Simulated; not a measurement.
Consider Co in the hcp (Mg type) structure (space group P6_3/mmc, No. 194; ferromagnetic).

```xyz
2
Lattice="2.4939 0.0000 0.0000 -1.2470 2.1598 0.0000 0.0000 0.0000 4.0318" Properties=species:S:1:pos:R:3 pbc="T T T"
Co     0.0000     1.4399     3.0239
Co     1.2470     0.7199     1.0080
```

Cartesian axes are those of the cell as printed.

The values are results of PBE/PAW, no spin-orbit coupling, not measurements.

Base values:

| Property | Result |
|---|---|
| Shortest interatomic distance | 2.477 Å |
| Largest site moment | 1.69 μB |
| Magnetic state | ferromagnetic |

The change: a free-standing slab of 3 layers (3 atoms, 1 a layer) is cut normal to the z axis, with 15 Å of vacuum and the in-plane cell held at bulk.

Predict the new excess energy per area of both faces, shortest interatomic distance, largest site moment and magnetic state.

The excess energy per area of both faces (slab less bulk energy over the cell's area: twice a surface energy) comes out as 4.4 J/m² (uncertain by up to 0.09 J/m²); the shortest interatomic distance decreases by 0.029 Å (2.477 Å → 2.448 Å); the largest site moment grows by 0.087 μB, from 1.69 μB to 1.77 μB; the magnetic state stays ferromagnetic.

Other magnetic orders, which the real material may have, were not ruled out. The excess energy carries the mismatch between the slab's and the bulk's meshes. Stability against distortions was not tested.
